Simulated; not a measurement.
Take a 32-atom supercell of P in the black-P type structure (space group Cmce, No. 64; a = 3.350 Å, b = 9.898 Å, c = 3.827 Å; layered, stacked along the Cartesian y axis) at its relaxed geometry as the base.

Calculations: unnamed code, PBEsol-D3(BJ), PAW, cutoff 420 eV, without spin-orbit coupling.

Before the change:

```
Quantity    Value
--------  -------
Pressure  0.0 GPa
```

One thing is altered: one P atom is added in an open site, starting 1.84 Å from the nearest host atom, atoms relaxed at fixed cell, starting from a slightly rattled geometry.

Question: How does this affect the pressure, final site of the added atom, formation energy and largest displacement of a host atom from its site in the perfect cell?

Answer: The pressure goes from zero to 1.1 GPa; the final site of the added atom is 6 P at 2.11–2.65 Å; the formation energy E(defect cell) − (N_defect/N_perfect) E(perfect cell), N the atom counts amounts to 2.0 eV; the largest displacement of a host atom from its site in the perfect cell amounts to 0.64 Å.

In so small a cell the defect repeats every few ångströms: this is an ordered array of defects, not a dilute one. The defect cell was run without spin polarisation, though it has an odd number of electrons. PBEsol-D3(BJ) overbinds the host: its relaxed cell is much too short along c and has no gap, whereas real black phosphorus is a semiconductor, so these values belong to the compressed, metallic host.
